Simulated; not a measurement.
**GaSb: energy against volume**

GaSb (zinc blende, F-43m, 27.664 Å³/atom at rest, cube axes along x, y and z) under an equal strain ε along all three axes. LDA in a plane-wave DFT program (PAW, default set), 420 eV, 13×13×13 Γ-centred mesh, Fermi-Dirac smearing 0.05 eV; ions are relaxed within the symmetry of each cell.

Here V stands for volume and E for E less E0.

| volume (Å³/atom) | E less E0 (meV/atom) | pressure (GPa) |
|---|---|---|
| 26.037 | 18.62 | 3.90 |
| 26.438 | 10.26 | 2.81 |
| 26.842 | 4.46 | 1.80 |
| 27.251 | 1.09 | 0.87 |
| 27.664 | 0.00 | 0.00 |
| 28.081 | 1.05 | -0.80 |
| 28.502 | 4.15 | -1.54 |
| 28.928 | 9.18 | -2.23 |
| 29.357 | 16.04 | -2.87 |
| 30.229 | ? | ? |

Fit E of the 9 rows that show it with the third-order Birch-Murnaghan form, a cubic in V^(-2/3). With u = V^(-2/3) - 0.1094, the rows have u = 0.0044342, 0.0032802, 0.0021467, 0.0010278, -0.0000740, -0.0011590, -0.0022276, -0.0032823, -0.0043187. Least squares gives E = -0.006 + 131.6·u + 903836·u² + 3089903·u³. Residuals (row less fit): 0.002, 0.000, -0.012, 0.003, 0.011, -0.001, -0.002, -0.010, 0.006; standard error 0.009 (degrees of freedom: 5). Its minimum lies at u = -0.0000728, so V0 = (0.1093272)^(-3/2) = 27.66. There d²E/du² = 1806000, so B0 = (4/9) × 27.66^(-7/3) × 1806000 × 0.160218 = 55.6 GPa (the last factor turns the table's units into GPa).

Task: What does the fit predict for E at V = 30.229, and how far is the calculated value from it?

Result: u = -0.0063493, so E = -0.006 + 131.6 × (-0.0063493) + 903836 × (-0.0063493)² + 3089903 × (-0.0063493)³ = 34.804 meV/atom. The calculation gives 34.82 meV/atom, 0.016 meV/atom above the prediction (0.0 % of the range of E in the table). The row lies outside the fitted rows, so this is an extrapolation. From the scatter of the fitted rows alone, a prediction at this place has a standard error of 0.037 meV/atom, so the miss is 0.4 times that.

This level leaves no gap over 0.05 eV at strains ε of 0.50, 1.00, 1.50, 2.00 and 3.00 %, where the mesh may be coarse. Other structures, which can take over under pressure, weren't tried. Rows are the converged runs of the series near zero and its far end; series whose fitted rows scatter by over a few per cent of the range, as at a crossing or softening among them, aren't shown in this form.
